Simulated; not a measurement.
Subject: the formation energy of AgRh (P4/mmm) from the elements. Reaction: Rh (fcc) + Ag (fcc) → AgRh (P4/mmm). A negative value means that the right-hand side lies lower. The value is per atom of the solid.

AgRh (P4/mmm), 2 atoms in the cell; this is a structure built by hand that this text hasn't matched to a measured one; spin state with PBE: run without spin, k-point mesh 18×18×12 on the run's own vectors.
```xyz
2
Lattice="2.7333 0.0000 0.0000 0.0000 2.7333 0.0000 0.0000 0.0000 4.2497" Properties=species:S:1:pos:R:3 pbc="T T T"
Rh     0.0000     0.0000     0.0000
Ag     1.3666     1.3666     2.1248
```

Rh (fcc, Fm-3m), 1 atom in the cell; spin state with PBE: run without spin, k-point mesh 26×26×26 on the run's own vectors. Conventional cell: a = 3.8322 Å, b = 3.8322 Å, c = 3.8322 Å, α = 90.00°, β = 90.00°, γ = 90.00°.

Ag (fcc, Fm-3m), 1 atom in the cell, k-point mesh 26×26×26 on the run's own vectors. Conventional cell: a = b = c = 4.1485 Å, α = β = γ = 90.00°.

All numbers come from an electronic-structure code, plane waves with PAW, its PAW set soft_1, cutoff 420 eV, 500 eV for r2SCAN. The structures are at rest with PBE; other levels are single points on them. Neutral cells; Fermi-Dirac smearing of at most 0.10 eV in the solids, energies taken to zero width. The lattices are those relaxed with PBE, so at other levels the solids can be strained, which adds to the spread. A dispersion term (D3(BJ), or D4 for r2SCAN) was computed beside these levels and is taken off wherever the name lacks it. Space groups of crystals are read within 0.01 Å. No zero-point or thermal terms.

**Question.** Estimate the value that r2SCAN returns for this input.

**Answer.** 0.35 eV/atom, for Rh (fcc) + Ag (fcc) → AgRh (P4/mmm).

**Question.** How does the value move with the functional?

**Answer.** 
```
Functional  value (eV/atom)  less r2SCAN
----------  ---------------  -----------
PBE                    0.35         0.00
```

The levels shown span only 0.00 eV/atom, too little to tell them apart.
